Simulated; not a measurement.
Cost and result by functional for the adsorption energy of CH3 on monolayer 1H MoS2, one in a 3x3 cell, started at the site 'top S', in the program (plane waves, PAW). Single points on the PBE structure, on one kind of machine; costs are rough ratios of the slab run's core time (references not counted) to the cheapest single point. r2SCAN's cost holds its higher cutoff (500 against 420 eV). Differences are taken against r2SCAN for comparison alone: no measured value is at hand, so the table doesn't rank accuracy. The points keep PBE's geometry, so the relaxation of a polaron and the settling of charge on one site are left out.

Model: 31-atom slab, 2x2x1 mesh, Fermi-Dirac 0.01 eV, dipole correction, 1 atoms held, the rest relaxed; no symmetry held; spin-polarised, no spin-orbit, no U, no dispersion correction. The starting moment vanished, though the cell has an odd number of electrons (241): the odd electron sits in a partly filled band, which the 2x2x1 mesh samples coarsely, so the adsorption energies may shift on a denser mesh. At the end it is bonded to S. In PBE it is, or lies within 0.03 eV of, the lowest of the starts that converged. These notes are the PBE run's. RPBE: The program's check for a lower electronic state was not made. r2SCAN: The program's check for a lower electronic state was not made. Adsorption energies are against CH4(g) − ½ H2(g). A negative adsorption energy means that the adsorbate is more stable on the surface than in its reference.

| functional | relative cost | adsorption energy (eV) | less r2SCAN (eV) |
|---|---|---|---|
| RPBE | 1 | 2.47 | 0.37 |
| r2SCAN | 3 | 2.10 | 0.00 |
| PBE (the relaxed run's value) | – | 2.22 | 0.12 |

The values span 0.37 eV, while the single points' costs differ by a factor of roughly 3. Differences are of unrounded values.

The program is a code for electronic structure.
